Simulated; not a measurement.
# A computed series for ZnNi: magnetic orders

Base system: ZnNi in the CsCl type structure (space group Pm-3m, No. 221; non-magnetic).

```
ZnNi
1.0
    2.84159     0.00000     0.00000
    0.00000     2.84159     0.00000
    0.00000     0.00000     2.84159
Zn Ni
1 1
Direct
  0.50000   0.50000   0.50000
  0.00000   0.00000   0.00000
```

Each order is relaxed in cell and atoms; arrows give the starting signs on the magnetic atoms.

Level of theory: PBEsol, scalar-relativistic without spin-orbit coupling.

Notes on the quantities. energy relative to the base: σ→0; to 0.01 eV only: unlike meshes or grids; space group: of the atoms, moments ignored.

```csv
change,energy relative to the base,space group,volume per atom
base,0.00 eV/atom,Pm-3m (No. 221),11.47 Å³
"↑↓ start, q = (0, 0, 1/2), 4 atoms",0.00 eV/atom,P4/mmm (No. 123),11.48 Å³
"↑↓ start, q = (0, 1/2, 1/2), 4 atoms",-0.02 eV/atom,P4/mmm (No. 123),11.47 Å³
"↑↓ start, q = (1/2, 1/2, 1/2), 4 atoms",0.00 eV/atom,Pm-3m (No. 221),11.47 Å³
non-magnetic,0.00 eV/atom,Pm-3m (No. 221),11.47 Å³
```

All rows end non-magnetic, so the energy differences are not those of magnetic orders. The row at -0.02 eV/atom is lower because its cell relaxed to a tetragonal one (a = 2.67 Å, c = 3.23 Å), which the cubic rows could not reach by symmetry. Stability against other distortions was not tested. Starting moments died away for ↑↓ start, q = (0, 0, 1/2), 4 atoms, the base, ↑↓ start, q = (0, 1/2, 1/2), 4 atoms and ↑↓ start, q = (1/2, 1/2, 1/2), 4 atoms; another magnetic solution may exist. The final runs are not spin-polarised.
